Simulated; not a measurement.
Consider HgS in the zinc blende structure (space group F-43m, No. 216; a = 5.992 Å). Axes: x, y, z lie along the cube axes.

Computed with PBE/PAW, scalar-relativistic without spin-orbit coupling.

Strains are applied to the cell and any free atomic positions relax.

One change was made to it. Results:

```csv
quantity,base,after
"pressure (mean of the normal stresses, compression positive)",0.0 GPa,1.3 GPa
energy relative to the base (free energy F),0 meV/atom,+3.3 meV/atom
shortest interatomic distance,2.594 Å,2.573 Å
band gap,zero,zero
```

Problem. Which change produced these results?
A. uniaxial strain ε_zz = −0.50 %
B. uniaxial strain ε_zz = −2.50 %
C. uniaxial strain ε_zz = +1.00 %

Solution. B, uniaxial strain ε_zz = −2.50 %. For comparison, the energy relative to the base in the other runs: uniaxial strain ε_zz = +1.00 % gives +0.5 meV/atom; uniaxial strain ε_zz = −0.50 % gives +0.1 meV/atom.

A case with no gap was solved on a k-mesh chosen for an insulator, which is coarse for it. Spin-orbit coupling, missing from the scalar runs, can matter with Hg. No phonon test of stability was made. All final runs are without spin polarisation. Gaps under 0.05 eV, about the width of the smearing, are given as zero. The zero or small gap of HgS can change with the level of theory.
